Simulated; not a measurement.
Zn on the In site (Zn_In) in bixbyite In2O3 (start: the lower-symmetry In site, on a twofold axis; 80-site cell, 2×2×2 Γ-centred sampling). These are PBE, PAW (plane waves to 420 eV) values and carry that method's errors. Total energies of the localised charge states, counted from that of charge 0, and their image corrections (point charge with alignment); the host's valence-band maximum lies at 8.057 eV on the cells' energy zero and its gap is 0.94 eV.

```csv
charge,moment (μB),E − E(first) (eV),correction (eV)
0,1.0,0.000,0.000
−1,not spin-polarised,8.182,0.275
```

Q: Derive the transition levels above the valence-band maximum and say which of them are thermodynamic.

A: A level is the Fermi energy at which two charges have equal formation energy: ε(q/q′) = [E(q′) + corr(q′) − E(q) − corr(q)] / (q − q′) − E_VBM.
ε(0/−1) = [(8.182 + 0.275) − (0.000 + 0.000)] / 1 − 8.057 = 0.40 eV
Thermodynamic levels at least 0.1 eV inside the gap: (0/−1) at 0.40 eV. They hold to tenths of an eV in this cell. Charges with a result: +1, 0, −1. Others weren't obtained, and one of them could lie lower, also by skipping a charge. At charge +1 the carrier sat in host band states, shallow at most. Flagged in the runs: a host whose relaxation on this sampling wasn't shown to rest, a strain field that reaches the edge of the cell, host ions not shown at rest.
